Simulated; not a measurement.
**How the band gap of HgF (I4/mmm, No. 139; cell taken from a computed entry) moves with the method**

No measured value is used here.

Unless a cell is named, each level is at its own relaxed cell (LDA 17.02, r²SCAN+rVV10 17.78 Å³/atom).

### Question
Put these levels in order of the band gap that they give for HgF (I4/mmm, No. 139; cell taken from a computed entry), smallest first: HSE06, LDA, r²SCAN+rVV10.

### Answer
LDA (1.32 eV), r²SCAN+rVV10 (1.56 eV), HSE06 (2.40 eV)

Computed values are for a static lattice. Spin–orbit coupling is included only where a level's name says +SOC; with heavier elements it mostly lowers gaps and can invert bands.  Values are at the level's own equilibrium cell; HSE06 at the PBEsol cell. Cutoffs and k meshes differ between the levels. The program's density-functional and Hartree–Fock values are scalar-relativistic unless marked +SOC, with PAW data made under PBE.
